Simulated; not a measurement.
(SrTe)8/(KBr)10 rock salt (001) superlattice on SrTe, space group P4/nmm.

```
CELL_PARAMETERS angstrom
      4.75176     0.00000     0.00000
      0.00000     4.75176     0.00000
      0.00000     0.00000    60.35271
ATOMIC_POSITIONS crystal
  Sr 0.00000 0.00000 0.00035
  Te 0.50000 0.50000 0.00049
  Sr 0.50000 0.50000 0.05588
  Te 0.00000 0.00000 0.05572
  Sr 0.00000 0.00000 0.11145
  Te 0.50000 0.50000 0.11153
  Sr 0.50000 0.50000 0.16718
  Te 0.00000 0.00000 0.16713
  Sr 0.00000 0.00000 0.22281
  Te 0.50000 0.50000 0.22285
  Sr 0.50000 0.50000 0.27854
  Te 0.00000 0.00000 0.27846
  Sr 0.00000 0.00000 0.33410
  Te 0.50000 0.50000 0.33426
  Sr 0.50000 0.50000 0.38963
  Te 0.00000 0.00000 0.38949
  K  0.00000 0.00000 0.44626
  Br 0.50000 0.50000 0.44462
  K  0.50000 0.50000 0.50067
  Br 0.00000 0.00000 0.50136
  K  0.00000 0.00000 0.55657
  Br 0.50000 0.50000 0.55628
  K  0.50000 0.50000 0.61179
  Br 0.00000 0.00000 0.61191
  K  0.00000 0.00000 0.66731
  Br 0.50000 0.50000 0.66725
  K  0.50000 0.50000 0.72267
  Br 0.00000 0.00000 0.72274
  K  0.00000 0.00000 0.77819
  Br 0.50000 0.50000 0.77807
  K  0.50000 0.50000 0.83342
  Br 0.00000 0.00000 0.83370
  K  0.00000 0.00000 0.88932
  Br 0.50000 0.50000 0.88863
  K  0.50000 0.50000 0.94373
  Br 0.00000 0.00000 0.94537
```

All values below come from PBE (plane waves to 420 eV, PAW). Spin–orbit coupling is left out; with elements this heavy it can move edges by tenths of an eV. Its k-point mesh 5×5×1, Fermi–Dirac width 0.01 eV.

Problem. List the levels next to the gap at Γ of this cell's own (folded) zone, from the top of the valence band (the table ends after a fixed count of bands, which can cut a degenerate set).

Solution. 
| band | E − E_v (eV) |
|---|---|
| v4 | -0.088 |
| v3 | -0.088 |
| v2 | 0.000 |
| v1 | 0.000 |
| c1 | 1.845 |
| c2 | 1.898 |
| c3 | 1.929 |
| c4 | 2.068 |
